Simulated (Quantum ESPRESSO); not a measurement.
# Variants of one calculation on ZrN (Fm-3m, 2 atoms in the cell)

```
CELL_PARAMETERS angstrom
      0.00000     2.24563     2.24563
      2.24563     0.00000     2.24563
      2.24563     2.24563     0.00000
ATOMIC_POSITIONS crystal
  Zr 0.50000 0.50000 0.50000
  N  0.00000 0.00000 0.00000
```

Base run A: PBEsol, PseudoDojo standard norm-conserving (PBESOL) pseudopotentials run with Quantum ESPRESSO, self-consistent single point.

Its settings: ecutwfc = 85 Ry; occupations = smearing; smearing = marzari-vanderbilt; degauss = 0.0036749 Ry; potentials = {Zr: Zr.upf, N: N.upf}; K_POINTS = automatic 10 10 10 0 0 0; conv_thr = 1e-09 Ry; mixing_beta = 0.5.

The starting cell comes from a database of computed structures (which also holds hypothetical and non-ambient phases and stackings), without a prior relaxation at this level. Its lattice was rescaled by a random factor within 2.5 % of one. In the base run, with a pressure of about 12 GPa the cell is away from its equilibrium volume at this level.

ΔF is the free energy per atom less that of run A. A dash stands where there is no value to compare (another energy zero or no entropy term, no result, no spin, no clean gap, or a mesh too coarse for one). Total energies depend on the potentials, the functional and any Hubbard or dispersion term, so they are compared only between runs that share all of them.

Runs:
- B: lattice scaled by 1.03
- C: K_POINTS: automatic 10 10 10 0 0 0 → automatic 9 9 9 1 1 1
- D: ecutwfc: 85 Ry → 170 Ry
- E: degauss: 0.0036749 Ry → 0.011025 Ry
- F: smearing: marzari-vanderbilt → gaussian; degauss: 0.0036749 Ry → 0.0073499 Ry
- G: input_dft: default → vdw-df2; potentials: PseudoDojo standard norm-conserving (PBE) [vdW-DF2]
- H: mixing_beta: 0.5 → 0.2; mixing_mode: default → local-TF
- I: occupations: smearing → tetrahedra_opt; smearing: marzari-vanderbilt → default; degauss: 0.0036749 Ry → default
- J: mixing_ndim: default → 2

```csv
run,ΔF (meV/atom),pressure (GPa),k-points
A,0.00,12.16,47
B,3.7,-11.45,47
C,0.50,12.18,85
D,-0.67,12.16,47
E,-0.32,12.14,47
F,-1.15,12.17,47
G,–,37.02,47
H,0.00,12.16,47
I,11.7,12.40,47
J,0.00,12.16,47
```

Run B against A: The free energy rises by 3.7 meV/atom and the pressure goes from 12.16 to -11.45 GPa.

Run I against A: The free energy goes up by 11.7 meV/atom and the pressure goes from 12.16 to 12.40 GPa. Both schemes should meet on a dense enough mesh, and the smearing runs at this cell and functional (A, C to F) lie close together, so most of this rise is an integration error of the tetrahedron method on the 10 10 10 mesh, not a physical effect.
